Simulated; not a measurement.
Band edges of zincblende ZnTe (F-43m) under hydrostatic pressure

Cell and atoms are relaxed with PBEsol to each stress (compression positive); bands and masses by PBEsol with spin-orbit coupling, rigid bands (plane waves, PAW).

ZnTe is taken in the cubic space group F-43m (No. 216), the zinc blende structure, Pearson symbol cF8. Conventional cell: a = 6.066 Å, b = 6.066 Å, c = 6.066 Å, α = 90.00°, β = 90.00°, γ = 90.00°. Zn on 4b sees 4 Te at 2.627 Å (tetrahedral). Te on 4d sees 4 Zn at 2.627 Å (tetrahedral). (Neighbours: up to the widest gap in distance over summed covalent radii, below 1.35, at either atom; cation-cation and far metal-metal contacts left out.)
(The calculation used a cell of 2 atoms; values per cell refer to that cell.)

| stress (GPa) | ln(V/V₀) (%) | gap (eV) | mean mₑ* |
|---|---|---|---|
| -2.00 | 4.41 | 0.758 | 0.076 |
| 0 | 0 | 0.959 | 0.087 |
| 2.00 | -3.64 | 1.131 | 0.095 |
| 5.00 | -8.19 | 1.356 | 0.106 |
| 10.00 | -14.25 | 1.489 | 0.36 |

 Masses are conductivity masses at 300 K in electron masses, harmonic means over x, y and z.

Problem. Estimate the bulk modulus from the two loads next to zero.

Solution. B ≈ −Δp/Δln V = 4.00 GPa/8.05 % = 50 GPa (PBEsol), a mean over this interval.

Problem. How fast does the gap move on either side of zero load?

Solution. Under tension, (0.758 − 0.959) eV over -2.00 GPa = 100 meV/GPa, or about -4.6 eV per unit ln V; under compression, (1.131 − 0.959) eV over 2.00 GPa = 86 meV/GPa, or about -4.7 eV per unit ln V. The two slopes part by 14 meV/GPa; gaps are resolved to about 0.01 eV, which allows 10 meV/GPa, so they differ. Between 5.00 and 10.00 GPa the mean electron mass goes from 0.106 to 0.36, the mark of other valleys taking the electrons.

Masses are those of dilute carriers in rigid bands with one relaxation time, without polarons. Third decimals of gaps are kept for the arithmetic. Every relaxation keeps the zincblende phase (space group F-43m under this load), so a transition, a distortion that breaks the symmetry or fracture can't show.
